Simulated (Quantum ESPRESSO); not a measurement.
## Several settings converged on InN (F-43m, 2 atoms in the cell)

```
CELL_PARAMETERS angstrom
     -2.47755     0.00000     2.47755
      0.00000     2.47755     2.47755
     -2.47755     2.47755     0.00000
ATOMIC_POSITIONS crystal
  In 0.00000 0.00000 0.00000
  N  0.25000 0.25000 0.25000
```

Base method: LDA (PZ), GBRV 1.5 ultrasoft (LDA) pseudopotentials (plane waves; Quantum ESPRESSO).

Base settings: ecutwfc = 40 Ry; ecutrho = 200 Ry; occupations = smearing; smearing = fd; degauss = 0.00147 Ry; potentials = {In: in_lda_v1.4.uspp.F.UPF, N: n_lda_v1.2.uspp.F.UPF}; K_POINTS = automatic 9 9 9 0 0 0; conv_thr = 1e-09 Ry; mixing_beta = 0.4.

The count of work is k-points × plane waves × bands × iterations; it is no time. Core times come from one kind of shared machine, to one figure; runs under 30 s give none.

**Zone-centre phonons against the cutoff**

In this ladder: ph.x.tr2_ph = 1e-14; ph.x.fildyn = dyn.G; dynmat.x.fildyn = dyn.G; dynmat.x.asr = simple. Moved along: ecutrho.

The mesh stays at the base's, so the ladder's end is converged at best in this setting alone.

Frequencies are those of the unrelaxed cell, without the LO-TO term of polar crystals.

Only quantities that move along the ladder and can be compared are tabulated.

```tsv
ecutwfc	highest zone-centre frequency (cm⁻¹)
20 Ry	484.2
24 Ry	464.1
28 Ry	453.2
34 Ry	455.3
40 Ry	455.1
48 Ry	454.9
60 Ry	455.0
```

Coarsest ecutwfc that holds the highest zone-centre frequency within 5 cm⁻¹ of the last step, with all finer ones: 28 Ry; the step before is off by 9.1 cm⁻¹.

**Zone-centre phonons against the mesh**

In this ladder: ph.x.tr2_ph = 1e-14; ph.x.fildyn = dyn.G; dynmat.x.fildyn = dyn.G; dynmat.x.asr = simple.

Frequencies are those of the unrelaxed cell, without the LO-TO term of polar crystals.

Only quantities that move along the ladder and can be compared are tabulated.

| K_POINTS | highest zone-centre frequency (cm⁻¹) | core time / last (rough) |
|---|---|---|
| automatic 3 3 3 0 0 0 | 448.7 | – |
| automatic 4 4 4 0 0 0 | 451.4 | – |
| automatic 5 5 5 0 0 0 | 453.2 | 0.06 |
| automatic 6 6 6 0 0 0 | 453.9 | 0.06 |
| automatic 7 7 7 0 0 0 | 454.6 | 0.05 |
| automatic 11 11 11 0 0 0 | 455.4 | 0.2 |
| automatic 14 14 14 0 0 0 | 455.5 | 0.3 |
| automatic 17 17 17 0 0 0 | 455.6 | 0.6 |
| automatic 21 21 21 0 0 0 | 455.6 | 1 |

Coarsest K_POINTS that holds the highest zone-centre frequency within 2 cm⁻¹ of the last step, with all finer ones: automatic 6 6 6 0 0 0, at about 0.06 of the last step's time; the step before is off by 2.4 cm⁻¹.

**The size of a vacancy's supercell**

On InN (F-43m, 4 atoms in the cell), and larger cells.

Steps: 2 x 1 x 1 supercell, one N atom taken out, nothing relaxed; 2 x 2 x 1 supercell, one N atom taken out, nothing relaxed; and so on, with the mesh thinned in proportion.

Only quantities that move along the ladder and can be compared are tabulated.

| atoms | energy of the cell with the vacancy less the whole one (holds the removed atom on the program's zero: only its change counts) (eV) | count of work / last | core time / last (rough) |
|---|---|---|---|
| 4 | 274.891 | 0.68 | 0.5 |
| 8 | 275.401 | 1.9 | 1 |
| 16 | 275.629 | 1.0 | 1 |

Smallest size that holds the energy of the cell with the vacancy less the whole one (holds the removed atom on the program's zero: only its change counts) within 0.1 eV: not settled: the last two steps still differ by 0.23 eV, over half the tolerance, so the ladder does not show it.

On the base run: the starting cell has typed, rounded lattice constants, without a prior relaxation at this level. Its lattice was rescaled by up to half a per cent. The run gives no clean gap (levels at the Fermi energy touch, overlap or are partly filled at this smearing), which alone does not show that the compound is a metal.
